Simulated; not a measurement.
Input:

Host crystal: wurtzite ZnO, with a band gap (PBE, scalar-relativistic without spin-orbit coupling).

End structure of SiH3 on the 1x1 (10-10) surface of wurtzite ZnO (cut with top plane O + Zn), one in a 2x1 cell, started at the site 'hollow O':

```yaml
crystal:
  lattice:
    - [6.55898, 0.00000, 0.00000]
    - [0.00000, 5.29379, 0.00000]
    - [0.00000, 0.00000, 28.50000]
  atoms:
    - { symbol: O, position: [0.25000, 0.37743, 0.33452] }
    - { symbol: O, position: [0.75000, 0.37743, 0.33452] }
    - { symbol: Zn, position: [0.25000, 0.03125, 0.34633] }
    - { symbol: Zn, position: [0.75000, 0.03125, 0.34633] }
    - { symbol: O, position: [0.00000, 0.87215, 0.36753] }
    - { symbol: O, position: [0.50000, 0.87215, 0.36753] }
    - { symbol: Zn, position: [0.00000, 0.49479, 0.36289] }
    - { symbol: Zn, position: [0.50000, 0.49479, 0.36289] }
    - { symbol: O, position: [0.00000, 0.37176, 0.43285] }
    - { symbol: O, position: [0.50000, 0.37176, 0.43285] }
    - { symbol: Zn, position: [0.00000, 0.99599, 0.43628] }
    - { symbol: Zn, position: [0.50000, 0.99599, 0.43628] }
    - { symbol: O, position: [0.25000, 0.87015, 0.46746] }
    - { symbol: O, position: [0.75000, 0.87015, 0.46746] }
    - { symbol: Zn, position: [0.25000, 0.49048, 0.46515] }
    - { symbol: Zn, position: [0.75000, 0.49048, 0.46515] }
    - { symbol: O, position: [0.24993, 0.37211, 0.53333] }
    - { symbol: O, position: [0.74981, 0.37114, 0.53352] }
    - { symbol: Zn, position: [0.24999, 0.99378, 0.53354] }
    - { symbol: Zn, position: [0.74987, 0.99202, 0.53355] }
    - { symbol: O, position: [0.00174, 0.87395, 0.56860] }
    - { symbol: O, position: [0.49813, 0.87398, 0.56865] }
    - { symbol: Zn, position: [0.00034, 0.49612, 0.56412] }
    - { symbol: Zn, position: [0.49936, 0.49616, 0.56416] }
    - { symbol: O, position: [0.99917, 0.37743, 0.63442] }
    - { symbol: O, position: [0.50007, 0.37745, 0.63454] }
    - { symbol: Zn, position: [0.98316, 0.00221, 0.63363] }
    - { symbol: Zn, position: [0.51659, 0.00221, 0.63372] }
    - { symbol: O, position: [0.24993, 0.88035, 0.67378] }
    - { symbol: O, position: [0.75007, 0.88466, 0.66949] }
    - { symbol: Zn, position: [0.24946, 0.50276, 0.66054] }
    - { symbol: Zn, position: [0.74966, 0.53413, 0.65764] }
    - { symbol: Si, position: [0.24964, 0.97184, 0.73031] }
    - { symbol: H, position: [0.43797, 0.88271, 0.75453] }
    - { symbol: H, position: [0.24774, 0.25837, 0.73129] }
    - { symbol: H, position: [0.06225, 0.88018, 0.75459] }
```

Set-up: 36 atoms, 9.4 Å thick at the start under the adsorbate (thin: gaps and levels are the slab's own); mesh 3x4x1; 0.01 eV smearing; dipole correction on; single point; no symmetry held, on the structure that PBE left; spin-polarised, no spin-orbit, no U, no dispersion correction. The starting moment vanished. The program's check for a lower electronic state was not made. At the end it is bonded to O. In PBE it is, or lies within 0.03 eV of, the lowest of the starts that converged; the order may differ at this level.

A negative adsorption energy means that the adsorbate is more stable on the surface than in its reference.

Problem. Estimate the change of the step from the bottom to the top vacuum level, against the clean slab that the program with r2SCAN, at the PBE geometry and the start's symmetry returns for this input.

Solution. -1.61 eV

Problem. Give the adsorption energy against SiH4(g) − ½ H2(g) at the same level at the level r2SCAN, at the PBE geometry and the start's symmetry.

Solution. -0.48 eV
